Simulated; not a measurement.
## PBE against r2SCAN: SrVO3, non-magnetic

Base system: SrVO$_{3}$ in the cubic perovskite structure (space group Pm-3m, No. 221; a = 3.8576 Å).

(Cell as relaxed with PBE.)

Levels (PAW): PBE (420 eV, no spin-orbit coupling); r2SCAN (500 eV, no spin-orbit coupling).

Each level relaxes its own structure.

| base | PBE | r2SCAN |
|---|---|---|
| volume per atom | 11.48 Å³ | 11.33 Å³ |
| lattice parameter a | 7.290 bohr | 7.258 bohr |
| band gap | zero | zero |
| largest site moment | 0.00 μB | 0.82 μB |

Perturbation: spin polarisation is switched off and the cell is relaxed again.

| quantity | PBE | r2SCAN |
|---|---|---|
| energy relative to the base (σ→0) | 0.00 eV/atom | +0.01 eV/atom |
| shortest interatomic distance | 3.645 bohr | 3.617 bohr |

PBE's shortest interatomic distance lies 0.028 bohr above r2SCAN's (0.8 %). Neither level is exact; r2SCAN is the comparison here, not a measurement.

The magnetic state is the one reached from the starting moments; the real material's order can differ, and small cells can't hold many antiferromagnetic ones. Whether these cells are dynamically stable was not tested. The moment seeded on V vanished in the PBE base, so switching spin off changes nothing there; the r2SCAN base kept it and is ferromagnetic. No Hubbard U is applied, and correlation can decide whether such a compound is a metal. Spin-polarised in the final run: r2SCAN base; the other runs are not. An odd electron count without spin: SrVO3.
